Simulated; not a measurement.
## Worked example: self-consistent single point of In2CuTe3Br (P1, 7 atoms in the cell) in the unnamed code

Level of theory: LDA (PW92), PAW files made with PBE (plane waves; the unnamed code).

The input file:

Unnamed-code input:
```yaml
# In2CuTe3Br
crystal:
  lattice:
    - [6.312529, 0.000000, 0.000000]
    - [-0.077165, 6.331151, 0.000000]
    - [-2.998951, -3.196636, 6.314486]
  atoms:
    - { symbol: In, position: [0.984100, 0.997470, 0.010710] }
    - { symbol: In, position: [0.248180, 0.733450, 0.478790] }
    - { symbol: Cu, position: [0.521280, 0.527360, 0.012210] }
    - { symbol: Te, position: [0.413910, 0.900680, 0.252330] }
    - { symbol: Te, position: [0.825640, 0.378680, 0.258300] }
    - { symbol: Te, position: [0.620150, 0.579430, 0.729500] }
    - { symbol: Br, position: [0.136730, 0.132930, 0.758170] }
kpoints:
  mp_grid: { grid: [3, 3, 3] }
hamiltonian:
  xc: lda
  pseudopotentials: { paw: { folder: ./paw }, kind: paw }
scf:
  occupations: { method: gaussian, width: 0.0015 Ry }
output:
  forces: true
  eigenvalues: true
  stress: true
```

Output, abridged:

```
WARN basis.ecutwfc = 420 eV, the default
WARN dft: RAYON_NUM_THREADS=1 ignored (pool sized by the plan → 1); use --threads N
Pseudopotentials: kind: paw
Pseudopotential: In, paw, valence charge 13
Pseudopotential: Cu, paw, valence charge 19
Pseudopotential: Te, paw, valence charge 16
Pseudopotential: Br, paw, valence charge 7
Crystal: 7 atoms, lattice volume = 252.362 Å³
Basis set: ecut = 420 eV, 4931 PW (Γ)
Bands: 60, of which v1, the nominal top of the filled ones, is band 50 counted from 1 (49 counted from 0)
Symmetry: 1 space group operations
Space group: P1 (ITA 1), of the structure as read, at distance tolerance 6.3e-5 Å
k-points: 14 of 27 (time reversal used)
PAW frozen core: In, regenerated for the run's functional, and the local potential with it
PAW frozen core: Cu, regenerated for the run's functional, and the local potential with it
PAW frozen core: Te, regenerated for the run's functional, and the local potential with it
PAW frozen core: Br, regenerated for the run's functional, and the local potential with it
Initial density: superposition of atomic densities (chi_scale 0.1, normalization cell, long waves kept (reshape's long-wave potential 0.07 eV rms))
Initial wavefunctions: pseudopotential atomic-orbital guess
Eigensolver: davidson
Functional: x = slater, c = lda
SCF iter   1: F=—  HF=-40648.663300 eV  |F-HF|=—  |Δ(HF+E_count)|=         —  Δρ=3.28e-2  dr2=6.14e0  ethr=3.10e-3  ⟨swp⟩=8.0  Hψ=3396  notcnv=0
all-band conjugate gradients solve this SCF's bands
preconditioner: auto → Resta (q_TF=auto, 2.338 Å⁻¹)
SCF iter   2: F=—  HF=-40647.356825 eV  |F-HF|=—  |Δ(HF+E_count)|=    1.31e0  Δρ=1.57e-2  dr2=8.72e-1  ethr=3.10e-3  ⟨swp⟩=3.0  Hψ=1454  notcnv=0  defer=36
SCF iter   3: F=—  HF=-40647.371280 eV  |F-HF|=—  |Δ(HF+E_count)|=   1.45e-2  Δρ=3.58e-2  dr2=2.22e0  ethr=8.72e-4  ⟨swp⟩=3.1  Hψ=1710  notcnv=0  defer=36  recentre
SCF iter   4: F=—  HF=-40647.114419 eV  |F-HF|=—  |Δ(HF+E_count)|=   2.57e-1  Δρ=7.43e-3  dr2=1.54e-1  ethr=8.72e-4  ⟨swp⟩=2.1  Hψ=1771  notcnv=0  defer=36
SCF iter   5: F=—  HF=-40647.072849 eV  |F-HF|=—  |Δ(HF+E_count)|=   4.16e-2  Δρ=1.34e-3  dr2=7.12e-3  ethr=1.54e-4  ⟨swp⟩=2.9  Hψ=1192  notcnv=0  defer=39
SCF iter   6: F=—  HF=-40647.072591 eV  |F-HF|=—  |Δ(HF+E_count)|=   2.58e-4  Δρ=5.14e-4  dr2=7.21e-4  ethr=7.12e-6  ⟨swp⟩=2.0  Hψ=1266  notcnv=0  defer=39
SCF iter   7: F=—  HF=-40647.072661 eV  |F-HF|=—  |Δ(HF+E_count)|=   7.00e-5  Δρ=1.24e-4  dr2=4.86e-5  ethr=7.21e-7  ⟨swp⟩=2.0  Hψ=1013  notcnv=0  defer=39
SCF iter   8: F=—  HF=-40647.072618 eV  |F-HF|=—  |Δ(HF+E_count)|=   4.29e-5  Δρ=3.30e-5  dr2=2.44e-6  ethr=4.86e-8  ⟨swp⟩=2.1  Hψ=1483  notcnv=0  defer=39
SCF iter   9: F=—  HF=-40647.072620 eV  |F-HF|=—  |Δ(HF+E_count)|=   1.23e-6  Δρ=2.00e-5  dr2=1.03e-6  ethr=2.44e-9  ⟨swp⟩=2.0  Hψ=1221  notcnv=0  defer=39
SCF iter  10: F=-40647.072619 eV  HF=-40647.072620 eV  |F-HF|=1.16e-7  |Δ(HF+E_count)|=   6.34e-8  Δρ=6.06e-6  dr2=8.79e-8  ethr=1.00e-10  ⟨swp⟩=13.4  Hψ=4397  notcnv=0
SCF 1 converged in 10 iterations: F = -40647.072619 eV  dr2 = 8.79e-8
SCF converged after 10 iterations
Free energy (F): -40647.072619 eV
Harris-Foulkes:  -40647.072620 eV  (|F-HF|=1.16e-7)
Internal energy: -40647.072619 eV  (E = F + TS)
E sigma→0 (E₀):  -40647.072619 eV
Fermi energy:    5.355307 eV
--- Per-component energies (eV) ---
  E_band       = -1665.002223
  E_kinetic    = 1342.136181
  E_local      = -15977.419054  (includes V_loc(G=0)·N_el)
  E_nonlocal   = 1830.533104
  E_hartree    = 7164.565309
  E_xc         = -906.175996
  E_vxc        = -677.933476  (∫ρ·V_xc dr)
  E_paw        = -25672.761695  (= ΣΔE_a)
  E_vpaw       = -2511.477551  (= ΣTr[D̂ρ^β])
  E_aug_tail   = 0.001265  (compensation charges beyond the density's cutoff)
  E_ewald      = -8431.212903
  E_core_change = 3.261168  (= ΣΔE_core)
  E_smearing   = -0.000000  (= −TS)
  E_closure    = -0.000000  (closes the sum)
  Σ components = -40647.072619   (vs F -40647.072619, Δ=0.00e0)
--- Forces (eV/Å), atoms counted from 1 ---
  atom   1  In    -0.05226009    -0.07215135     0.00976571
  atom   2  In     0.06201754    -0.07445285    -0.00699878
  atom   3  Cu     0.17831504     0.17742214     0.14855043
  atom   4  Te    -0.28759078    -0.29515054    -0.27916292
  atom   5  Te     0.23682797     0.32021865    -0.31588415
  atom   6  Te    -0.27693290     0.21769809     0.30318178
  atom   7  Br     0.13966677    -0.27355540     0.14058278
  max |Σ_I F_I| component: 4.36e-5 eV/Å
--- Stress (GPa, compression-positive) ---
       -4.708004       0.084751       0.136053
        0.084751      -4.672113       0.119015
        0.136053       0.119015      -4.591837
  P = ⅓ Tr σ = -4.6573 GPa (-46.573 kbar)
  The stress holds the Pulay correction. Without it, at fixed plane waves, as pw.x and ABINIT print it: P = -4.6865 GPa
--- Band table (eV; the first three rows and the last of 14) ---
  k-point 0: bands = ["-105.3303", "-63.2140", "-63.1768", "-63.1147", "-31.1157", "-31.1112", "-31.0982", "-31.0938", "-31.0911", "-31.0888", "-31.0082", "-30.9943", "-30.9870", "-30.9862", "-30.9695", "-30.9687", "-30.9619", "-30.9470", [...]
  k-point 1: bands = ["-105.3303", "-63.2140", "-63.1768", "-63.1147", "-31.1157", "-31.1112", "-31.0982", "-31.0938", "-31.0911", "-31.0888", "-31.0082", "-30.9943", "-30.9870", "-30.9862", "-30.9695", "-30.9687", "-30.9619", "-30.9470", [...]
  k-point 2: bands = ["-105.3303", "-63.2140", "-63.1768", "-63.1147", "-31.1157", "-31.1112", "-31.0982", "-31.0938", "-31.0911", "-31.0888", "-31.0082", "-30.9943", "-30.9871", "-30.9861", "-30.9695", "-30.9687", "-30.9619", "-30.9470", [...]
  k-point 13: bands = ["-105.3303", "-63.2140", "-63.1768", "-63.1147", "-31.1157", "-31.1112", "-31.0982", "-31.0938", "-31.0911", "-31.0888", "-31.0082", "-30.9943", "-30.9871", "-30.9860", "-30.9695", "-30.9687", "-30.9619", "-30.9470", [...]
```

The run converged in 10 iterations.

The starting cell comes from a database of computed structures (which also holds hypothetical and non-ambient phases and stackings), without a prior relaxation at this level. Its lattice was rescaled by a random factor within 2.5 % of one. Spin-orbit coupling is off. With a pressure of about -5 GPa the cell is away from its equilibrium volume at this level. The unnamed code's pressure includes its estimate of the finite-basis (Pulay) stress.
